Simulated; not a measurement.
A computed series for Rh: response to strain

Consider Rh in the fcc (Cu type) structure (space group Fm-3m, No. 225; relaxed with 0.1 eV smearing).

```yaml
crystal:
  lattice:
    - [0.00000, 1.91600, 1.91600]
    - [1.91600, 0.00000, 1.91600]
    - [1.91600, 1.91600, 0.00000]
  atoms:
    - { symbol: Rh, position: [0.00000, 0.00000, 0.00000] }
```

Cartesian axes are those of the cell as printed.

Strains are applied to the cell and any free atomic positions relax; under biaxial strain the out-of-plane vector relaxes too.

Calculations: PBE, PAW, 420 eV (no spin-orbit coupling).

```tsv
biaxial strain, plane normal [111], relaxed out of plane (%)	out-of-plane strain (%)
-2.5	1.39
-2.08	1.15
-1.67	?
-1.25	0.68
-0.83	0.45
-0.42	0.23
0	0.00
```

Fit ε⊥ = −νε + γε² (strains in %) to the rows shown and predict the withheld row.

Least squares on the printed values gives ν = 0.54 (the biaxial Poisson response) and γ = 0.008 (largest residual 0.00 %); this predicts 0.92 %, and the run gives 0.92 %, in agreement.

No phonon test of stability was made. The final runs are not spin-polarised.
